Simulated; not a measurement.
Mg2OsH6 under a change: uniaxial strain ε_zz = −5.11 %

Consider Mg2OsH6 (space group Fm-3m, No. 225; a = 6.6798 Å; a cell from a computed database, its experimental status unchecked). Axes: x, y, z lie along the cube axes.

Modification: uniaxial strain ε_zz = −5.11 %, all other strain components held at zero; the atoms relax in the strained cell.

Method: DFT with PBE, PAW potentials and a 420 eV plane-wave cutoff, scalar-relativistic without spin-orbit coupling, earlier PAW set. Γ-centred 9×9×9 mesh, Fermi–Dirac width 0.05 eV.

The space group becomes I4/mmm (No. 139) (base: Fm-3m (No. 225)) and the shortest interatomic distance decreases by 0.008 Å (1.697 Å → 1.689 Å). The energy goes up by 11 meV/atom and the pressure (mean of the normal stresses, compression positive) goes from zero to 45.6 kbar. The band gap shrinks by 0.053 eV (3.32 eV → 3.26 eV) and the gap character comes out as indirect, X → M. The largest internal atomic displacement is 0.079 Å and the stress (xx, yy, zz, yz, xz, xy; compression positive) is (2.65, 2.65, 8.38, 0.00, 0.00, 0.00) GPa.

Cost of the whole job for the changed cell (relaxation, final SCF and bands): very roughly 40 core-seconds.

Spin-orbit coupling, missing from the scalar runs, can matter with Os. No phonon test of stability was made. k-point labels follow each cell's own Brillouin zone.
